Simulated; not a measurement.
# MgSe: band gap against strain

MgSe (rock salt, Fm-3m, 20.230 Å³/atom at rest, cube axes along x, y and z) under a strain ε along a cube axis (axis z), the other axes held. PBEsol in a plane-wave DFT program (PAW, default set), 420 eV, 10×10×10 Γ-centred mesh, Fermi-Dirac smearing 0.05 eV; ions are relaxed within the symmetry of each cell. Gaps are the smallest over the k-mesh and a band path, without spin-orbit coupling; in all rows the valence edge lies at Γ and the conduction edge at about 1.2 Å⁻¹ from Γ.

Here s stands for strain and Eg for gap.

| strain (%) | gap (eV) |
|---|---|
| -3.00 | ? |
| -1.50 | 1.73 |
| -1.00 | 1.74 |
| -0.50 | 1.76 |
| 0.00 | 1.78 |

Taking a straight line for Eg over the 4 complete rows: Means: s -0.75000, Eg 1.752. About the means, the sum of products is 0.042500 and the sum of squares of s is 1.2500; the slope is their ratio. Least squares gives Eg = 1.778 + 0.0340·s. Residuals (row less fit): 0.003, -0.004, -0.001, 0.002; standard error 0.004 (degrees of freedom: 2). Over these rows the gap moves by 3.4 ± 0.3 eV per unit strain.

Problem. Estimate the missing Eg (s = -3.00); what did the run itself give?

Solution. Eg = 1.778 + 0.0340 × (-3.0) = 1.676 eV. The calculation gives 1.68 eV, which the fit meets to the printed digits. The row lies outside the fitted rows, so this is an extrapolation. The fitted rows scatter only by rounding.

Spin-orbit coupling is left out, which can shift this property for MgSe. Rows are the converged runs of the series near zero and its far end; series whose fitted rows scatter by over a few per cent of the range, as at a crossing or softening among them, aren't shown in this form. Most that stay on the fit to the last digits aren't either.
